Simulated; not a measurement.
wurtzite CdS, (0001) cell, on its own PBE lattice.

```
CELL_PARAMETERS angstrom
      4.19629     0.00000     0.00000
     -2.09815     3.63410     0.00000
      0.00000     0.00000     6.82906
ATOMIC_POSITIONS crystal
  Cd 0.33333 0.66667 0.99976
  S  0.33333 0.66667 0.37624
  Cd 0.66667 0.33333 0.49976
  S  0.66667 0.33333 0.87624
```

Values marked by level come from PBE (plane waves to 420 eV, PAW); r2SCAN (plane waves to 500 eV, PAW); PBE with spin-orbit coupling (plane waves to 420 eV, PAW); HSE06 (plane waves to 420 eV, PAW); HSE06 with spin-orbit coupling (plane waves to 420 eV, PAW). Geometries and values that name no level are of the first. Values not marked SOC have no spin–orbit coupling; PBE gaps are too small against experiment. Its k-point mesh 9×9×5, Fermi–Dirac width 0.01 eV. HSE06 ran on meshes of its own (6×6×3); its edges and gaps are taken over the mesh and over extra points off it, mostly where PBE has its edges.

All levels ran on one geometry.

| level | mesh | gap (eV) | valence edge over the mean potential (eV) | conduction edge (eV) |
|---|---|---|---|---|
| PBE | 9×9×5 | 1.11 | 0.90 | 2.01 |
| r2SCAN | 9×9×5 | 1.57 | 0.63 | 2.19 |
| HSE06 | 6×6×3 | … | … | … |
| PBE+SOC | 9×9×5 | 1.10 | 0.91 | 2.01 |
| HSE06+SOC | 6×6×3 | … | … | … |

### Question
Fill in the missing entries.

### Answer

- HSE06, gap (eV): 2.12
- HSE06, valence edge over the mean potential (eV): 0.25
- HSE06, conduction edge (eV): 2.37
- HSE06+SOC, gap (eV): 2.10
- HSE06+SOC, valence edge over the mean potential (eV): 0.27
- HSE06+SOC, conduction edge (eV): 2.37
